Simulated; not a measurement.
Cubic perovskite LaAlO₃ (cubic high-temperature phase), treated with PBE (PAW).

Run with plane-wave cutoff 520 eV, 6×6×6 k mesh, perturbation theory, scalar-relativistic PAW data made under PBE.

Computed at the level's own relaxed cell.

```cif
data_AlLaO3
_chemical_formula_sum 'La1 Al1 O3'
_space_group_name_H-M_alt 'Pm-3m'
_space_group_IT_number 221
_space_group_name_Hall '-P 4 2 3'
_cell_length_a 3.81246
_cell_length_b 3.81246
_cell_length_c 3.81246
_cell_angle_alpha 90.000
_cell_angle_beta 90.000
_cell_angle_gamma 90.000
loop_
_atom_site_label
_atom_site_type_symbol
_atom_site_symmetry_multiplicity
_atom_site_Wyckoff_symbol
_atom_site_fract_x
_atom_site_fract_y
_atom_site_fract_z
_atom_site_occupancy
La1 La 1 a 0.00000 0.00000 0.00000 1
Al1 Al 1 b 0.50000 0.50000 0.50000 1
O1 O 3 c 0.00000 0.50000 0.50000 1
```

Harmonic phonon frequencies (cm⁻¹; i marks an imaginary mode; at Γ without the LO shift):

```json
[
 {"q point": "Γ", "frequencies": "0 0 0 135 135 135 269 269 269 402 402 402 638 638 638"},
 {"q point": "X", "frequencies": "85 85 195 215 215 320 320 329 339 391 391 601 631 631 651"},
 {"q point": "M", "frequencies": "40i 82 117 117 296 296 347 347 348 470 508 515 515 620 715"},
 {"q point": "R", "frequencies": "132i 132i 132i 125 125 125 447 447 447 461 461 483 483 483 757"}
]
```

Imaginary modes appear, so the structure is dynamically unstable at this level.

Note: the relaxation could not lower the start's symmetry, so the cell can be a saddle point above a distorted one; the run finds an imaginary mode (132i cm⁻¹), so the cell is a saddle point at this level.

The program is a first-principles code.
